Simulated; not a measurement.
Worked calculations on one periodic cell of amorphous W24O72: W24O72, 96 atoms, volume 1575.3 Å³, made by a melt-quench on the CHGNet potential and relaxed with DFT. O atoms were pushed apart under 1.9 Å during the dynamics, to hinder bonds among them. It is a model cell: composition and starting density were chosen by hand, and all elements were melted together. Cycles of charging were run to anneal it. The numbers are results of PBE, scalar-relativistic without spin-orbit coupling (plane waves to 420 eV, PAW), not measurements. Sampling: a 2×2×2 Γ-centred mesh; Fermi-Dirac width 0.02 eV; no spin polarisation. Its volume was held where the quench left it, its shape was held as a cube, and it stands at a mean pressure of 2.1 GPa with stress components up to 3.0 GPa; the relaxation ran on the zone centre alone. Its density stayed at the set 5.865 g/cm³. The cell is small and was quenched far faster than a real film, so it is one sample of the glass.

**Question.** Count formal charges (W +6, O -2). What does the count lead one to expect at the Fermi level, and what does the calculation give?

**Answer.** 24 × (+6) + 72 × (-2) = 0. The charges balance, so the anion-derived valence states can be full and a gap can open. On this mesh the highest filled and lowest empty level lie 2.38 eV apart, the PBE gap of this cell, with a localised state at one edge or both.

Four energies for an added electron at PBE on the zone centre alone (charged cells in a uniform background, spin-polarised): neutral at the neutral geometry -290109.696 eV; charged at the neutral geometry -290103.536 eV; charged and relaxed -290103.721 eV; neutral at the charged geometry -290109.337 eV.

**Question.** Find the two relaxation energies and their sum, the reorganisation energy.

**Answer.** On charging: -290103.536 − (-290103.721) = 0.185 eV. On discharging: -290109.337 − (-290109.696) = 0.359 eV. The sum is 0.544 eV. The carrier's level spreads over 8 of the 96 atoms' worth, so it counts as partly localised, most on one W atom with neighbours O 1.79 Å, O 1.81 Å, O 1.83 Å, O 1.93 Å, O 2.04 Å (neutral geometry). The values are uncorrected: the image energy of a point charge in this cell, 2.84 × 14.40 / (2 × 11.6) = 1.8 eV before screening, is screened by electrons alone at the fixed geometry and by ions too after relaxing, and the carrier can be spread before it relaxes, so each term can be off by up to that value times 1/ε∞, some tenths of an eV. PBE's self-interaction favours spread-out carriers, so a hybrid can localise more.

Four energies for a hole at PBE on the zone centre alone (charged cells in a uniform background, spin-polarised): neutral at the neutral geometry -290109.696 eV; charged at the neutral geometry -290113.198 eV; charged and relaxed -290113.290 eV; neutral at the charged geometry -290109.526 eV.

**Question.** Find the two relaxation energies and their sum, the reorganisation energy.

**Answer.** On charging: -290113.198 − (-290113.290) = 0.092 eV. On discharging: -290109.526 − (-290109.696) = 0.170 eV. The sum is 0.262 eV. The carrier's level spreads over 13 of the 96 atoms' worth, so it counts as partly localised, most on one O atom with neighbours W 1.87 Å, W 1.97 Å (neutral geometry). The values are uncorrected: the image energy of a point charge in this cell, 2.84 × 14.40 / (2 × 11.6) = 1.8 eV before screening, is screened by electrons alone at the fixed geometry and by ions too after relaxing, and the carrier can be spread before it relaxes, so each term can be off by up to that value times 1/ε∞, some tenths of an eV. PBE's self-interaction favours spread-out carriers, so a hybrid can localise more.
